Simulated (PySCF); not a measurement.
PySCF 2.14.0, DF-MP2 (frozen core)/cc-pvdz, df: O=S(=O)(c1sccc1F)c1c(F)c(F)cc(F)c1F, 22 atoms. The geometry is a generated start, not checked to be a minimum at this level.

```
Quantity                                  Result
-------------------------------  ---------------
task                                      df-mp2
basis                                    cc-pvdz
two-electron scheme              density fitting
frozen core                                 true
mf.init_guess                    minao (default)
mf.DIIS                          CDIIS (default)
mf.diis_space                        8 (default)
mf.conv_tol                      1e-09 (default)
basis functions (reference run)              289
```

On 4 threads, 1 BLAS thread. Build: conda-forge: OpenMP (GNU), OpenBLAS with its own threads, libcint, Libxc. Single runs; times are not shown.

Values of mol.max_memory tried: 8000 MB, 4000 MB, 2000 MB, 1000 MB, 500 MB, 300 MB, 200 MB.

Task: What happens as the memory setting falls?

Result: It runs down to 200 MB, the lowest tried, with the same result. At 8000 MB: fitted integrals in memory. From 500 MB down: fitted integrals in a file.

```csv
mol.max_memory,path,peak memory
8000 MB,fitted integrals in memory,1.1 GiB
4000 MB,fitted integrals in memory,1.1 GiB
2000 MB,fitted integrals in memory,1.0 GiB
1000 MB,fitted integrals in memory,0.72 GiB
500 MB,fitted integrals in a file,0.42 GiB
300 MB,fitted integrals in a file,0.25 GiB
200 MB,fitted integrals in a file,0.19 GiB
```

Peak memory is the kernel's count for the largest process, libraries included and scratch files not.
